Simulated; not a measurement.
The reference is Be in the hcp (Mg type) structure (space group P6_3/mmc, No. 194; a = 2.263 Å, c = 3.566 Å; relaxed with 0.1 eV smearing). Axes: x lies along a and z along c of the hexagonal cell.

Level of theory: PBE/PAW, no SOC.

For the base:

Pressure: 0.0 GPa
Shortest interatomic distance: 2.211 Å
Band gap: zero

Modification: uniaxial strain ε_xx = +1.50 %, all other strain components held at zero; the atoms relax in the strained cell.

Task: What happens to the pressure?

Result: The pressure (mean of the normal stresses, compression positive) goes from zero to -1.7 GPa.

Task: Predict the new energy relative to the base.

Result: The energy goes up by 1.7 meV/atom.

Task: What does the calculation give for the shortest interatomic distance after the change?

Result: The shortest interatomic distance increases by 0.0056 Å to 2.216 Å.

Task: Predict the new band gap.

Result: The band gap is still zero.

No phonon test of stability was made.
